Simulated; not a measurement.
Starting geometry of a relaxation of a model of amorphous Si54O48N40, as a machine-learned potential (CHGNet) left it. It is a model cell: composition and starting density were chosen by hand, and all elements were melted together.

```xyz
142
Lattice="12.3481 0.0000 0.0000 0.0000 12.3481 0.0000 0.0000 0.0000 12.3481" Properties=species:S:1:pos:R:3 pbc="T T T"
Si     2.0709     4.0211    10.6538
Si     6.1543     9.8304     6.0246
Si     4.7966     6.2178     2.5139
Si     7.3469     5.6512     8.7899
Si     3.4806     1.3198    11.1442
Si     8.5580     9.9453     5.5196
Si     2.0842    11.9061     9.9347
Si     9.3326    10.8818     8.3139
Si    12.0262    11.3874    11.7574
Si     7.0745     3.6558    10.9399
Si    10.5949     5.9251     2.5963
Si     7.4278     4.6555     5.8325
Si     5.4831     5.4544     7.0396
Si     7.5648     5.5628     0.9890
Si     6.3530    10.7003     8.7909
Si     2.8610     2.1827     8.1900
Si     1.1702     4.7266     8.1008
Si     4.3136     8.6719    10.0451
Si     9.8072     7.0131    10.4412
Si    10.5510     1.7838    12.2184
Si     5.1040     2.4322     6.0004
Si    11.9466    11.6739     8.6793
Si    11.8106     8.8528     9.0066
Si     1.0935     8.7826     5.9660
Si     0.4563     1.1024     1.4986
Si     2.1932    11.1502     0.6860
Si     8.9469     3.9410     4.1233
Si    11.3697    10.7495     5.8349
Si     4.8904     5.6288    10.2881
Si     4.0306     7.6553     5.1791
Si     2.2660     9.4504     7.9898
Si    10.3697     1.6795     9.1068
Si     8.0591     1.4402     2.0410
Si     3.3717     3.4920     3.5320
Si     9.9999     9.2679     0.5951
Si    10.8275     8.7889     3.6792
Si     2.9014     6.3326     0.2274
Si     0.6182     5.6160     0.3587
Si     9.7033     3.8747     1.8879
Si    12.1955     0.7301     4.3219
Si     2.1979     2.0701     5.1607
Si     8.9740    11.5827     0.2949
Si     2.4547     3.2877     0.9539
Si     7.3769     0.3318     4.9436
Si     0.1929     1.0682     6.9684
Si     1.4411     8.7340    11.6077
Si    11.4107     4.2497    10.2428
Si     7.0165     7.5368    10.9461
Si     7.0575    10.0430     0.0852
Si     4.1102     8.9140     0.6230
Si     7.5669     1.0210     9.2368
Si     6.5500     0.9073    11.9528
Si     8.6701     2.1652     6.8443
Si     2.4752     6.1846     6.6305
O      9.8691     2.6063     7.8555
O      4.6331     7.3390     3.6882
O      4.8320     9.0457     5.4505
O      3.5640     2.7929     2.0379
O      3.2812     5.5561    10.9547
O     11.8138     5.8696     1.4725
O      7.6603     4.1767     0.0500
O      0.4971     8.7107    10.2965
O      1.0421     2.5921     1.3241
O     11.8391     1.2008     2.8104
O     10.7212     7.1483     3.6409
O     10.9083     9.1046     2.0129
O      6.3196    12.3055     9.2264
O      6.2548     5.6376     2.0271
O      6.1094     1.2321     5.4860
O     10.6897     7.6810     9.2189
O      8.6702     0.8528     5.8482
O      1.9571     6.2452     8.2110
O      4.9281     0.9539    11.6882
O      2.7218    12.0575    11.6066
O      7.3944     1.9974     7.9036
O     11.7429     1.6567     5.6293
O      3.3986     8.4381     8.6792
O      1.4997     0.7157     4.4744
O      2.5488    10.7704     8.9153
O      5.5427    10.5330     7.3585
O      1.6863     4.7262     6.4620
O     11.3712    11.6857     4.4742
O      3.2512    10.1286     1.4032
O      7.8241     5.1883     4.3131
O      9.9616     7.9730    11.8505
O      5.5450     4.3358    11.0873
O      1.6748    12.3316     1.6691
O      7.7931     4.2765     9.5998
O      1.7938     3.3559     4.0958
O     10.3845     5.4993    10.7441
O      7.7171     0.4916     3.3333
O      7.2686     6.8431     0.0482
O      7.3475     9.0933    11.1469
O     10.6314     3.1494     0.7830
O      7.4811     8.8021     6.0899
O      5.2699     9.9791     9.8595
O      6.7076     1.5670     1.1094
O      9.4096     9.4103     4.2091
O      5.6294     9.5220     0.7033
O      4.3522     2.1773     7.4803
O      2.3334     9.8777     6.3893
O      3.9972     4.9764     3.2600
N      2.8984     1.0314     9.5339
N      7.9041    10.1945     8.6210
N      9.1618     5.5466     1.6125
N      8.4917    10.0187     1.0598
N      8.5423     2.9344     2.7059
N      2.3461     3.6558     9.0006
N      7.3008    11.7019    11.9599
N      0.0819    11.6104     6.9518
N      7.3049     5.8189     7.0753
N      3.8679     2.4319     4.8186
N      7.1752    10.9973     5.1617
N      0.4469    11.6673    10.2090
N     12.0445     4.3821     8.7165
N      5.8208     3.9967     6.1107
N      2.8365     2.8131    11.6790
N      5.5027     5.4487     8.7385
N     10.4594    10.7598    12.0745
N      4.0936     7.1712     1.1244
N      8.1321     6.8724     9.8134
N     10.5978     2.5802    10.6058
N      3.2416     8.8973    11.4294
N      8.6504     3.4609     5.7469
N      9.7821    10.5974     6.5605
N      9.2719     0.8608     0.8172
N      1.4052     7.1591    12.3366
N     12.0026     9.2381     5.0213
N      2.1621     4.9744     0.9808
N     11.9237     0.6844     0.0960
N      7.2336     1.9446    10.7284
N      0.9043    10.2251     0.0861
N      1.7718     1.8196     6.8635
N      0.6507     8.7629     7.7321
N     10.8915    10.3581     8.9665
N     10.4792     4.4075     3.4267
N      9.1861     0.3182     9.0714
N     11.8470     1.0686     8.5231
N      5.3222     7.3166    10.5780
N      4.2147     6.3522     6.3406
N      2.2127     7.4859     5.4805
N      0.5061     4.5342    11.3054
```

Level of theory: PBE, scalar-relativistic without spin-orbit coupling (plane waves to 420 eV, PAW). Sampling: the zone centre alone; Fermi-Dirac width 0.02 eV; no spin polarisation. The cell may change its shape at fixed volume.

Neighbours within Si-Si 2.60 Å, Si-O 2.06 Å, Si-N 2.08 Å, O-O 1.58 Å, O-N 1.64 Å, N-N 1.70 Å count as bonded. Two cations that share two anions don't count as bonded, nor two that share one unless they lie closer than Si-Si 2.38 Å.

Q: What does the relaxation do?

A: The energy falls by 6 meV/atom in 8 steps, and the largest force component goes from 0.55 to 0.029 eV/Å. Self-consistency was reached. Stress components of up to 1.9 GPa stay. Mean coordination at one set of cut-offs (metal atoms count anions alone where O, N, F or Cl are present): Si 4.00 to 4.00, O 2.04 to 2.04, N 2.95 to 2.95. A later run seeded with moments lost them.

Q: How do the atoms move (Å, apart from the cell's own change and a common shift)?

A: 
| atom | dx | dy | dz |
|---|---|---|---|
| O86 | 0.08 | 0.14 | 0.08 |
| O79 | 0.06 | 0.09 | -0.11 |
| N115 | -0.08 | -0.02 | -0.11 |
| O55 | 0.04 | -0.09 | -0.08 |
| O102 | -0.10 | 0.07 | 0.02 |
| O56 | 0.10 | 0.01 | 0.05 |
| N120 | -0.09 | 0.01 | 0.06 |
| O73 | -0.04 | -0.03 | 0.10 |
| O82 | 0.10 | -0.03 | -0.02 |
| O81 | 0.09 | -0.05 | 0.02 |
| O72 | -0.11 | 0.00 | 0.01 |
| N136 | 0.00 | -0.02 | -0.10 |
| N114 | 0.03 | -0.08 | -0.05 |
| O57 | 0.06 | -0.04 | 0.07 |
| O60 | -0.08 | 0.00 | -0.05 |
| N109 | -0.04 | 0.01 | 0.09 |
| O58 | 0.00 | 0.09 | -0.01 |
| O66 | -0.02 | -0.07 | -0.05 |
| O71 | 0.04 | -0.05 | -0.06 |
| O101 | 0.06 | -0.04 | -0.05 |
| N126 | -0.02 | 0.02 | -0.08 |
| O84 | 0.08 | -0.01 | 0.02 |
| O69 | 0.04 | 0.06 | -0.05 |
| N129 | -0.07 | 0.02 | -0.04 |
| Si53 | 0.04 | -0.06 | -0.05 |
| Si30 | 0.04 | -0.02 | 0.07 |
| Si39 | 0.00 | 0.02 | -0.08 |
| O97 | -0.05 | 0.04 | 0.04 |
| Si38 | -0.06 | -0.01 | -0.05 |
| N138 | -0.01 | -0.08 | 0.00 |
| Si37 | -0.06 | 0.04 | 0.02 |
| N140 | 0.03 | -0.01 | 0.07 |
| N127 | -0.07 | 0.01 | -0.02 |
| N124 | 0.01 | -0.07 | -0.03 |
| O94 | 0.05 | 0.00 | -0.05 |
| O99 | -0.06 | -0.02 | 0.04 |
| O98 | 0.07 | 0.02 | 0.01 |
| Si27 | 0.04 | -0.05 | -0.03 |
| N137 | -0.02 | 0.00 | 0.07 |
| N112 | 0.00 | 0.07 | 0.01 |
| Si29 | 0.00 | 0.05 | 0.05 |
| N128 | 0.06 | -0.02 | -0.01 |
| Si31 | 0.05 | 0.04 | -0.03 |
| O83 | -0.06 | 0.01 | 0.04 |
| N131 | -0.06 | 0.03 | 0.01 |
| Si11 | -0.07 | 0.01 | 0.00 |
| Si52 | -0.03 | 0.02 | 0.05 |
| O61 | 0.07 | 0.01 | -0.01 |
| Si22 | 0.03 | -0.06 | -0.02 |
| N104 | 0.00 | -0.04 | 0.05 |
| N123 | -0.05 | -0.02 | 0.04 |
| O80 | -0.01 | -0.03 | 0.06 |
| O68 | -0.05 | -0.03 | -0.01 |
| O96 | -0.02 | 0.02 | 0.06 |
| Si45 | 0.01 | -0.06 | -0.02 |
| Si36 | 0.05 | -0.03 | -0.02 |
| Si21 | 0.01 | 0.05 | -0.03 |
| Si50 | -0.05 | -0.02 | 0.03 |
| O88 | 0.04 | -0.02 | -0.04 |
| O100 | -0.01 | 0.05 | -0.03 |
| Si13 | 0.03 | -0.02 | 0.05 |
| O65 | 0.05 | -0.02 | 0.02 |
| Si26 | -0.04 | -0.02 | 0.03 |
| O78 | 0.02 | 0.05 | -0.03 |
| O92 | -0.04 | 0.02 | 0.03 |
| Si49 | -0.04 | 0.00 | 0.04 |
| Si46 | -0.06 | 0.01 | 0.01 |
| N118 | 0.02 | -0.01 | 0.05 |
| N142 | 0.00 | 0.01 | -0.05 |
| Si12 | 0.05 | -0.02 | 0.01 |
| N110 | 0.03 | -0.04 | -0.02 |
| N122 | -0.03 | -0.01 | -0.05 |
| Si10 | 0.04 | 0.03 | 0.01 |
| O77 | 0.00 | 0.05 | 0.02 |
| N141 | 0.04 | -0.03 | 0.02 |
| Si3 | -0.03 | 0.03 | 0.03 |
| Si20 | -0.01 | 0.01 | -0.05 |
| N134 | 0.04 | 0.04 | 0.00 |
| N132 | -0.04 | 0.02 | 0.01 |
| Si34 | -0.01 | 0.05 | 0.02 |
| Si33 | -0.02 | 0.03 | -0.03 |
| O91 | 0.02 | 0.00 | -0.04 |
| Si32 | -0.02 | -0.03 | -0.03 |
| O70 | 0.03 | -0.04 | 0.00 |
| Si28 | 0.05 | -0.01 | -0.01 |
| Si48 | -0.03 | 0.03 | 0.03 |
| Si1 | 0.04 | 0.00 | 0.02 |
| Si47 | 0.01 | 0.00 | -0.05 |
| Si25 | -0.03 | 0.02 | -0.03 |
| N116 | 0.03 | 0.03 | -0.01 |
| N121 | -0.01 | -0.03 | 0.03 |
| O62 | -0.03 | 0.03 | 0.01 |
| O76 | 0.00 | -0.04 | 0.01 |
| O75 | 0.01 | -0.03 | -0.03 |
| N139 | -0.02 | 0.04 | 0.01 |
| O87 | -0.02 | 0.04 | -0.01 |
| N130 | 0.01 | 0.01 | -0.04 |
| N117 | 0.04 | 0.01 | 0.00 |
| Si7 | 0.04 | 0.02 | -0.01 |
| Si51 | -0.04 | 0.01 | 0.00 |
| N113 | 0.02 | 0.01 | 0.03 |
| Si6 | 0.03 | 0.01 | 0.02 |
| Si42 | -0.03 | -0.01 | -0.02 |
| Si18 | -0.02 | 0.03 | 0.02 |
| Si2 | 0.02 | 0.00 | 0.03 |
| Si54 | 0.02 | -0.01 | 0.03 |
| N105 | -0.03 | 0.02 | -0.02 |
| Si43 | -0.02 | 0.03 | 0.02 |
| Si8 | -0.01 | 0.00 | 0.04 |
| Si17 | -0.01 | -0.03 | 0.00 |
| Si41 | -0.01 | 0.03 | 0.00 |
| N107 | 0.01 | 0.00 | -0.03 |
| N106 | -0.03 | 0.01 | -0.01 |
| N103 | 0.03 | 0.01 | 0.01 |
| Si24 | 0.03 | -0.01 | -0.01 |
| O67 | -0.03 | 0.01 | 0.02 |
| Si15 | 0.00 | 0.01 | 0.03 |
| O89 | -0.02 | -0.02 | -0.01 |
| Si44 | 0.02 | -0.01 | -0.02 |
| O93 | 0.00 | 0.01 | 0.03 |
| O64 | -0.03 | 0.00 | 0.01 |
| Si40 | 0.02 | 0.00 | -0.02 |
| Si19 | 0.00 | -0.03 | 0.00 |
| N133 | 0.00 | -0.03 | 0.01 |
| N135 | -0.02 | -0.02 | 0.01 |
| O95 | 0.03 | 0.01 | 0.00 |
| N108 | -0.03 | 0.00 | 0.01 |
| Si35 | -0.02 | 0.00 | -0.02 |
| O74 | -0.01 | 0.00 | -0.02 |
| N125 | 0.02 | 0.00 | 0.01 |
| O59 | -0.01 | -0.01 | 0.01 |
| Si4 | 0.01 | -0.01 | 0.01 |
| Si14 | -0.01 | 0.02 | -0.01 |
| Si5 | 0.00 | -0.01 | 0.01 |
| N111 | 0.01 | -0.01 | 0.01 |
| O63 | -0.01 | 0.01 | 0.01 |
| O90 | 0.01 | -0.01 | 0.00 |
| O85 | 0.00 | -0.01 | -0.01 |
| Si16 | -0.01 | -0.01 | 0.00 |
| Si23 | 0.00 | -0.01 | 0.01 |
| N119 | -0.01 | 0.00 | -0.01 |
| Si9 | 0.00 | 0.00 | -0.01 |
